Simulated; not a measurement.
A frame of ab initio MD of a melt of Ta₅₈O₁₄₂ on one leg of its quench (1783 K at the leg's start), 950 fs into this leg, kinetic temperature 1431 K, at a set volume. The leg lasts 950 fs and starts with fresh velocities, so the frame isn't in equilibrium. It is a model cell: composition and starting density were chosen by hand, and all elements were melted together. Formal charges leave 6 electrons over.

```
Ta29O71
1.0
   14.30116     0.00000     0.00000
    0.00000    14.30116     0.00000
    0.00000     0.00000    14.30116
Ta O
58 142
Direct
  0.56827   0.73517   0.92697
  0.11719   0.94016   0.45303
  0.98799   0.46434   0.24376
  0.76923   0.23394   0.47542
  0.42042   0.78852   0.62670
  0.30925   0.84339   0.40544
  0.25676   0.08221   0.52599
  0.79752   0.92535   0.14585
  0.11245   0.25098   0.45357
  0.59707   0.38882   0.66416
  0.41954   0.93064   0.96713
  0.46719   0.02465   0.40075
  0.78350   0.04084   0.37487
  0.79438   0.66842   0.16849
  0.40972   0.42136   0.16801
  0.84654   0.25698   0.69133
  0.02963   0.48706   0.95754
  0.97027   0.91525   0.97082
  0.81068   0.53630   0.65764
  0.60682   0.03284   0.12806
  0.06792   0.19012   0.70259
  0.32615   0.95967   0.71913
  0.46460   0.20961   0.21547
  0.82818   0.32070   0.93234
  0.00482   0.94398   0.73271
  0.26956   0.48570   0.47179
  0.03788   0.27223   0.07706
  0.50926   0.47920   0.47362
  0.83911   0.09090   0.83886
  0.25752   0.10003   0.11102
  0.05799   0.94235   0.19914
  0.62470   0.17875   0.70362
  0.28397   0.43575   0.97805
  0.19126   0.96464   0.89831
  0.32345   0.64506   0.24724
  0.50698   0.16455   0.93475
  0.57057   0.64737   0.34645
  0.98583   0.10035   0.35113
  0.77917   0.74451   0.71580
  0.60781   0.56519   0.09876
  0.05934   0.63315   0.47340
  0.64169   0.94883   0.59574
  0.49262   0.59998   0.75204
  0.81492   0.67900   0.44723
  0.87854   0.90889   0.54559
  0.03738   0.48030   0.68779
  0.83380   0.15715   0.05795
  0.37712   0.66927   0.00854
  0.39910   0.20164   0.71001
  0.91488   0.42276   0.49434
  0.71263   0.89138   0.92711
  0.25810   0.18920   0.89865
  0.64513   0.31119   0.15712
  0.29456   0.43828   0.71597
  0.14606   0.72548   0.68316
  0.58787   0.39536   0.90183
  0.05913   0.67089   0.19926
  0.12586   0.72606   0.95911
  0.15790   0.42857   0.71039
  0.73690   0.59702   0.07079
  0.35913   0.58085   0.75418
  0.05524   0.22814   0.33868
  0.25386   0.97982   0.42199
  0.32920   0.97324   0.04291
  0.31742   0.90819   0.60295
  0.77125   0.79642   0.12583
  0.04224   0.35775   0.18572
  0.28218   0.57206   0.37462
  0.90350   0.05959   0.99000
  0.23903   0.18086   0.44110
  0.71538   0.27556   0.60641
  0.65944   0.65863   0.22761
  0.81313   0.81037   0.48270
  0.67940   0.92663   0.07678
  0.03576   0.08940   0.23169
  0.62292   0.04832   0.66701
  0.89927   0.44402   0.95176
  0.37455   0.77397   0.49125
  0.51715   0.87918   0.58804
  0.66123   0.32233   0.76600
  0.05123   0.95610   0.05742
  0.06417   0.09020   0.46139
  0.85837   0.16722   0.36805
  0.78681   0.68831   0.59039
  0.84008   0.89389   0.00776
  0.15615   0.22323   0.78780
  0.91002   0.50171   0.73462
  0.56912   0.37514   0.52624
  0.50664   0.49078   0.63077
  0.91918   0.94918   0.83010
  0.05169   0.49022   0.83796
  0.17264   0.00740   0.56765
  0.49378   0.68171   0.65370
  0.23504   0.03829   0.78858
  0.17569   0.86054   0.97307
  0.60724   0.67515   0.81474
  0.83705   0.55798   0.51535
  0.14583   0.19801   0.08149
  0.06797   0.94693   0.86317
  0.26915   0.75206   0.67492
  0.88615   0.97647   0.65911
  0.28964   0.15755   0.65968
  0.93014   0.67508   0.14069
  0.08267   0.84689   0.66881
  0.93113   0.16140   0.76406
  0.29429   0.76671   0.30757
  0.74674   0.06914   0.12454
  0.15277   0.55184   0.47516
  0.17970   0.37696   0.45739
  0.69399   0.13556   0.42454
  0.64146   0.43644   0.14076
  0.38912   0.93027   0.36075
  0.77119   0.13054   0.73028
  0.78843   0.19996   0.90473
  0.13095   0.72311   0.09792
  0.67269   0.69236   0.42591
  0.33044   0.42989   0.84627
  0.81162   0.36460   0.43488
  0.93795   0.18448   0.12973
  0.13704   0.20185   0.59070
  0.86746   0.49040   0.23404
  0.05642   0.94142   0.34635
  0.06828   0.66390   0.33722
  0.42089   0.04028   0.72309
  0.57407   0.97781   0.45265
  0.50221   0.28840   0.92805
  0.75950   0.27220   0.08524
  0.32770   0.49992   0.21952
  0.51948   0.61967   0.47683
  0.20234   0.64371   0.23566
  0.46942   0.03507   0.89341
  0.13570   0.74795   0.82128
  0.92034   0.95703   0.16988
  0.35962   0.13432   0.17933
  0.90236   0.99697   0.42406
  0.54188   0.51311   0.35105
  0.18037   0.01385   0.17427
  0.51061   0.26575   0.67088
  0.46802   0.13935   0.33181
  0.74487   0.97611   0.50983
  0.91018   0.78309   0.70951
  0.00951   0.88363   0.53562
  0.18810   0.08234   0.96431
  0.81794   0.67057   0.30914
  0.59189   0.16514   0.82420
  0.99066   0.52150   0.56741
  0.68569   0.73721   0.97268
  0.06009   0.53797   0.15068
  0.42170   0.32545   0.26211
  0.92850   0.25906   0.98109
  0.58717   0.87316   0.90063
  0.45017   0.64859   0.89861
  0.52413   0.66486   0.05512
  0.30065   0.50456   0.60133
  0.40581   0.06975   0.50630
  0.50266   0.98172   0.06336
  0.83942   0.40315   0.61138
  0.16952   0.49966   0.99684
  0.26562   0.70486   0.94593
  0.58282   0.51563   0.98116
  0.17398   0.82487   0.47403
  0.49281   0.52353   0.16281
  0.45202   0.69816   0.32159
  0.00616   0.79845   0.97017
  0.42412   0.86936   0.73188
  0.39305   0.42129   0.46162
  0.51258   0.31343   0.11455
  0.36785   0.54319   0.02579
  0.01216   0.32858   0.49576
  0.70664   0.37164   0.94639
  0.58664   0.13481   0.03300
  0.75155   0.81475   0.83693
  0.75185   0.95563   0.27253
  0.85939   0.19181   0.57163
  0.78778   0.62209   0.76513
  0.58417   0.99551   0.25052
  0.32304   0.92006   0.87858
  0.11790   0.60061   0.69843
  0.70640   0.83855   0.64321
  0.58590   0.16490   0.19190
  0.35328   0.19583   0.00010
  0.36530   0.70836   0.14364
  0.64428   0.29990   0.27845
  0.04636   0.06117   0.69980
  0.43852   0.79983   0.98525
  0.67668   0.48885   0.65550
  0.32468   0.36289   0.08471
  0.04843   0.61165   0.94897
  0.06729   0.81101   0.21503
  0.97951   0.30219   0.69807
  0.82864   0.33241   0.79825
  0.38451   0.19235   0.84163
  0.23044   0.31197   0.92284
  0.36150   0.33020   0.68336
  0.96951   0.49040   0.38285
  0.07463   0.71305   0.56588
  0.54286   0.44928   0.78953
  0.06130   0.37111   0.00603
  0.72681   0.00634   0.85830
  0.94417   0.70346   0.45657
```

Computed with PBE, scalar-relativistic without spin-orbit coupling (plane waves to 420 eV, PAW). Sampling: the zone centre alone; Fermi-Dirac width 0.1 eV; no spin polarisation. One k-point is coarse where levels lie close to the Fermi energy, as here: forces can move by some tenths of an eV/Å on a denser mesh.

Q: List the forces that the calculation returns.

A: 
| atom | Fx | Fy | Fz |
|---|---|---|---|
| Ta1 | -0.54 | 0.11 | 1.46 |
| Ta2 | 1.30 | -1.29 | 6.45 |
| Ta3 | -0.28 | 1.57 | 1.28 |
| Ta4 | 1.27 | 0.84 | 0.81 |
| Ta5 | -1.16 | 4.20 | -2.14 |
| Ta6 | -3.12 | -2.17 | 2.80 |
| Ta7 | 6.14 | 3.86 | -1.03 |
| Ta8 | -1.24 | -1.02 | 0.95 |
| Ta9 | 2.92 | 1.00 | 0.75 |
| Ta10 | -1.36 | -0.41 | -1.27 |
| Ta11 | 2.96 | 1.34 | 0.42 |
| Ta12 | 2.38 | 1.45 | 0.35 |
| Ta13 | -0.90 | -0.90 | -0.12 |
| Ta14 | 0.65 | 1.56 | 2.20 |
| Ta15 | 1.11 | 0.09 | 0.81 |
| Ta16 | 0.05 | 0.43 | -0.70 |
| Ta17 | -2.23 | 1.82 | -0.47 |
| Ta18 | -2.69 | 2.51 | -2.17 |
| Ta19 | -2.57 | 1.78 | -1.91 |
| Ta20 | -2.61 | -1.38 | 2.69 |
| Ta21 | -0.03 | 2.61 | -0.02 |
| Ta22 | 1.67 | 0.01 | 2.26 |
| Ta23 | 0.89 | -0.86 | 2.16 |
| Ta24 | -0.09 | 7.95 | -2.03 |
| Ta25 | 0.09 | -3.70 | -3.22 |
| Ta26 | -0.72 | -1.28 | -2.28 |
| Ta27 | -0.18 | -2.06 | 3.74 |
| Ta28 | -0.61 | 2.17 | 1.56 |
| Ta29 | -0.90 | -2.47 | 0.26 |
| Ta30 | -2.22 | -1.97 | -3.97 |
| Ta31 | -0.16 | 0.68 | -1.10 |
| Ta32 | 1.16 | 2.19 | 0.47 |
| Ta33 | -1.83 | 0.86 | -1.16 |
| Ta34 | 3.24 | -0.39 | 2.82 |
| Ta35 | 1.19 | -1.01 | 3.16 |
| Ta36 | -1.14 | -6.72 | -0.07 |
| Ta37 | -0.58 | -0.16 | 1.94 |
| Ta38 | -0.66 | 0.65 | -0.65 |
| Ta39 | 4.02 | 1.49 | -0.63 |
| Ta40 | -0.64 | 1.11 | 1.21 |
| Ta41 | -4.45 | 0.65 | -3.30 |
| Ta42 | -1.99 | -5.35 | -4.69 |
| Ta43 | -2.31 | -3.11 | 1.35 |
| Ta44 | -1.31 | 0.94 | -0.63 |
| Ta45 | 0.86 | -0.75 | -2.61 |
| Ta46 | 1.16 | 2.45 | 3.55 |
| Ta47 | 1.09 | -1.12 | 0.72 |
| Ta48 | -0.71 | 3.36 | 0.61 |
| Ta49 | -0.03 | -2.77 | -0.25 |
| Ta50 | -0.11 | 0.86 | -1.78 |
| Ta51 | 0.94 | 0.09 | 1.38 |
| Ta52 | 0.56 | 0.96 | 0.81 |
| Ta53 | -0.10 | -1.22 | -0.49 |
| Ta54 | 0.13 | 1.63 | 0.60 |
| Ta55 | -0.50 | 2.66 | 2.79 |
| Ta56 | -0.76 | 0.60 | 0.35 |
| Ta57 | 1.90 | 1.38 | -0.01 |
| Ta58 | 1.68 | 0.01 | -0.59 |
| O59 | 2.04 | -1.73 | -0.49 |
| O60 | 0.96 | -0.20 | 1.10 |
| O61 | 2.64 | -1.06 | -0.45 |
| O62 | -0.49 | -0.33 | 1.06 |
| O63 | -2.41 | 0.90 | -0.03 |
| O64 | -3.03 | 2.80 | 2.56 |
| O65 | -0.05 | 0.51 | -1.47 |
| O66 | 1.07 | -2.24 | 2.78 |
| O67 | -1.03 | -1.96 | -0.58 |
| O68 | 2.06 | -1.04 | 1.48 |
| O69 | -1.36 | 1.38 | -1.86 |
| O70 | -1.14 | 0.26 | -0.02 |
| O71 | -1.14 | -1.19 | -0.37 |
| O72 | -1.25 | -1.49 | -0.67 |
| O73 | 0.64 | 1.40 | 0.06 |
| O74 | -1.00 | -0.11 | -2.06 |
| O75 | -0.41 | -2.01 | 1.30 |
| O76 | -0.48 | 1.25 | 0.68 |
| O77 | -0.49 | -1.23 | 0.31 |
| O78 | 0.77 | -0.35 | 1.66 |
| O79 | 1.02 | -1.06 | 0.47 |
| O80 | -1.68 | -0.18 | 0.54 |
| O81 | 1.12 | 0.86 | 2.05 |
| O82 | -0.10 | 0.49 | -1.14 |
| O83 | -0.14 | -0.17 | 0.39 |
| O84 | -0.53 | -1.58 | 3.00 |
| O85 | -0.10 | 0.42 | -0.91 |
| O86 | -0.13 | -1.02 | 0.72 |
| O87 | 1.52 | -0.04 | 0.02 |
| O88 | 1.79 | -0.72 | -0.14 |
| O89 | -1.14 | 1.38 | 0.84 |
| O90 | -3.33 | 1.59 | 2.18 |
| O91 | 0.16 | -2.08 | -3.93 |
| O92 | -3.88 | -2.16 | 2.67 |
| O93 | 0.11 | 0.72 | -0.11 |
| O94 | -1.27 | -0.17 | 0.02 |
| O95 | 0.24 | -0.19 | -0.15 |
| O96 | -1.89 | -0.74 | -1.38 |
| O97 | -0.70 | -2.43 | -0.21 |
| O98 | 0.77 | 0.06 | 0.92 |
| O99 | -0.48 | 0.10 | -1.67 |
| O100 | 2.41 | -0.40 | -0.94 |
| O101 | 0.68 | -0.43 | 0.14 |
| O102 | 0.23 | -1.34 | -2.90 |
| O103 | -0.52 | -0.18 | 1.27 |
| O104 | 0.00 | 2.26 | 3.44 |
| O105 | -0.18 | -0.08 | 0.93 |
| O106 | -0.69 | 1.05 | 0.07 |
| O107 | 2.61 | 1.54 | -0.55 |
| O108 | 1.38 | -1.55 | 1.39 |
| O109 | 1.18 | -1.29 | -0.58 |
| O110 | 0.29 | 1.04 | 0.71 |
| O111 | 1.22 | 1.70 | -0.08 |
| O112 | 2.94 | 0.51 | -2.30 |
| O113 | -1.13 | 1.79 | -0.37 |
| O114 | -0.92 | -4.60 | 0.76 |
| O115 | -0.31 | -1.56 | -2.04 |
| O116 | 0.07 | -0.39 | -1.16 |
| O117 | -0.55 | 0.65 | 1.43 |
| O118 | -0.41 | -2.34 | -0.18 |
| O119 | -0.92 | 0.34 | 0.43 |
| O120 | -1.49 | 0.58 | -0.50 |
| O121 | 0.48 | -0.50 | -1.87 |
| O122 | -1.75 | 0.70 | -4.98 |
| O123 | -0.67 | -0.48 | -0.77 |
| O124 | 0.20 | 2.82 | -1.15 |
| O125 | 0.64 | 0.29 | 1.26 |
| O126 | 1.75 | 6.80 | -0.62 |
| O127 | 0.89 | -0.88 | -0.34 |
| O128 | -0.98 | 1.13 | 0.67 |
| O129 | -0.14 | -1.79 | 0.51 |
| O130 | -2.66 | -0.40 | -1.95 |
| O131 | 0.20 | 1.16 | 1.15 |
| O132 | -0.65 | -0.51 | 0.22 |
| O133 | 1.56 | -0.61 | 0.95 |
| O134 | 0.22 | 0.31 | 0.56 |
| O135 | -0.36 | -0.54 | 1.51 |
| O136 | 1.33 | -0.87 | -1.74 |
| O137 | 0.98 | 0.03 | 0.01 |
| O138 | 2.29 | -0.04 | -0.48 |
| O139 | -0.21 | 0.92 | -0.73 |
| O140 | 1.16 | 0.76 | -0.25 |
| O141 | -3.22 | 0.23 | -0.11 |
| O142 | -1.86 | 2.17 | -1.93 |
| O143 | 0.87 | 0.34 | 0.35 |
| O144 | 0.46 | -0.12 | -0.94 |
| O145 | -0.75 | -0.46 | 1.49 |
| O146 | 1.69 | 0.30 | 0.28 |
| O147 | -0.53 | 0.89 | 0.48 |
| O148 | -1.64 | 0.03 | 1.98 |
| O149 | -0.61 | 0.42 | 0.74 |
| O150 | 2.92 | -1.82 | 1.64 |
| O151 | -2.11 | -0.57 | 0.04 |
| O152 | 1.62 | -0.57 | -3.02 |
| O153 | 1.23 | 0.48 | -0.54 |
| O154 | -0.31 | 0.27 | -0.57 |
| O155 | -1.56 | -0.01 | -0.01 |
| O156 | 0.91 | -0.19 | 1.26 |
| O157 | 0.95 | -0.59 | 0.15 |
| O158 | 3.67 | -1.73 | -0.41 |
| O159 | -0.15 | -1.14 | 1.33 |
| O160 | -0.28 | -3.30 | -3.04 |
| O161 | 1.46 | 0.48 | -2.08 |
| O162 | 0.89 | -0.16 | 0.09 |
| O163 | 1.68 | -0.91 | -0.89 |
| O164 | 0.03 | -2.79 | -0.47 |
| O165 | 0.00 | -3.05 | 1.37 |
| O166 | -0.47 | 0.61 | -0.44 |
| O167 | -0.23 | -0.57 | 0.61 |
| O168 | -1.55 | -4.21 | -0.34 |
| O169 | -1.89 | 0.41 | 0.68 |
| O170 | -1.43 | 0.59 | 0.33 |
| O171 | -0.14 | 1.34 | -2.33 |
| O172 | 1.42 | -0.59 | -2.31 |
| O173 | 1.59 | 0.57 | 0.85 |
| O174 | -0.06 | 0.14 | -2.35 |
| O175 | -0.45 | -0.92 | -0.81 |
| O176 | -0.94 | 0.57 | -1.58 |
| O177 | -2.00 | -0.68 | -3.45 |
| O178 | -1.93 | -3.45 | -0.31 |
| O179 | -0.94 | 2.29 | 0.48 |
| O180 | -0.15 | 0.26 | -0.49 |
| O181 | -0.91 | -2.47 | 0.37 |
| O182 | 0.04 | -0.48 | -2.60 |
| O183 | 0.52 | 0.56 | 1.19 |
| O184 | 1.21 | -0.93 | -0.11 |
| O185 | 0.80 | -0.20 | -0.40 |
| O186 | 4.18 | 1.97 | 0.31 |
| O187 | -0.71 | 0.43 | -1.62 |
| O188 | 0.35 | 4.97 | 1.26 |
| O189 | -0.91 | 2.89 | 0.36 |
| O190 | 1.30 | 0.26 | -1.09 |
| O191 | 0.43 | 0.24 | 1.40 |
| O192 | -0.61 | 0.27 | -1.60 |
| O193 | -0.06 | 0.25 | 0.98 |
| O194 | -1.87 | 1.28 | 0.43 |
| O195 | 0.80 | -1.09 | 0.02 |
| O196 | 1.40 | 0.55 | 1.23 |
| O197 | -0.31 | 1.63 | 0.39 |
| O198 | 1.69 | -2.17 | -0.24 |
| O199 | 1.51 | 0.43 | 1.00 |
| O200 | -1.09 | -1.02 | -0.48 |
(forces in eV/Å)
